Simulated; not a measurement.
```yaml
crystal:
  lattice:
    - [3.76921, 0.00000, 0.00000]
    - [0.00000, 3.76921, 0.00000]
    - [0.00000, 0.00000, 3.78806]
  atoms:
    - { symbol: Tl, position: [0.00000, 0.00000, 0.00000] }
    - { symbol: Cl, position: [0.50000, 0.50000, 0.50000] }
```

No spin polarisation.

The values are results of Kohn–Sham DFT with the PBEsol functional, run with PAW and 420 eV plane waves, spin-orbit coupling left out, not measurements. Settings: 9×9×9 k-points, 0.05 eV Fermi–Dirac smearing.

### Question
Predict the gap character, space group, electron mass and band gap.

### Answer
The gap character is indirect, Z → X, the space group comes out as P4/mmm (No. 123) and the electron mass comes out as 0.14 mₑ along k, 0.27 mₑ across (at X). The band gap is 1.79 eV.

Spin-orbit coupling, missing from the scalar runs, can matter with Tl. The cells carry an imposed strain or load. Effective masses come from finite differences of ±0.01 Å⁻¹. Along k means along the line from Γ to the band edge. No phonon test of stability was made. The cell was made from TlCl in the CsCl type structure (space group Pm-3m, No. 221) by this change: uniaxial strain ε_zz = +0.50 %.
